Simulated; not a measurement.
# S on the 1x1 (100) surface of rock-salt TiC (cut with top plane C + Ti), one in a 2x1 cell, started at the site 'top C'

Host crystal: rock-salt TiC, a metal or without a clear band gap (PBE).

Computed with PBE (plane waves to 420 eV, PAW).

Set-up: 17 atoms, 6.6 Å thick at the start under the adsorbate (thin: gaps and levels are the slab's own); mesh 5x10x1; 0.1 eV smearing; dipole correction on; 8 atoms held, the rest relaxed; held to the start's symmetry, so lower structures may exist; spin-polarised, no spin-orbit, no U, no dispersion correction. The starting moment vanished. At the end it is bonded to C + 4 Ti. In PBE this state lies 0.05 eV over the lowest of the starts that converged ('bridge C-Ti (span 2.2 Å)', where the adsorbate paired with a surface C atom).

The energy of the end state, in which the adsorbate paired with a surface C atom, against ⅛ S8(g) comes out as -0.91 eV, the work function of the top face is 4.43 eV and the change of the work function comes out as -0.025 eV. So small a change is not settled even in sign on this thin slab, whose Fermi level shifts with the adsorbate: the step between the vacuum levels changes the other way. The change of the step from the bottom to the top vacuum level, against the clean slab is 0.027 eV and the energy released by relaxation comes out as 0.32 eV. The height of the binding atom over the mean of the host atoms within 0.3 Å of the top one comes out as 1.709 Å and the magnetic moment of the cell is 0.00 μB. The largest move of a host atom comes out as 0.11 Å and the cost comes out as very roughly 8 core-minutes.

A negative adsorption energy means that the adsorbate is more stable on the surface than in its reference.
